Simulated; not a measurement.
The reference is PbSe in the rock salt structure (space group Fm-3m, No. 225; a = 6.218 Å). Axes: x, y, z lie along the cube axes.

Level of theory: plane-wave PAW DFT at the PBE level (unnamed code 420 eV), spin-orbit coupling left out.

Base values:

| Item | Result |
|---|---|
| Volume per atom | 30.05 Å³ |

Now apply this change: tensile biaxial strain of 1.67 % in the plane normal to [111], as in epitaxy on a mismatched substrate; the out-of-plane cell vector and the atoms relax.

Q: Estimate the effect on the energy relative to the base and volume per atom.

A: The energy grows by 3.6 meV/atom; the volume per atom rises by 0.48 Å³ (30.05 Å³ → 30.53 Å³).

No phonon test of stability was made.
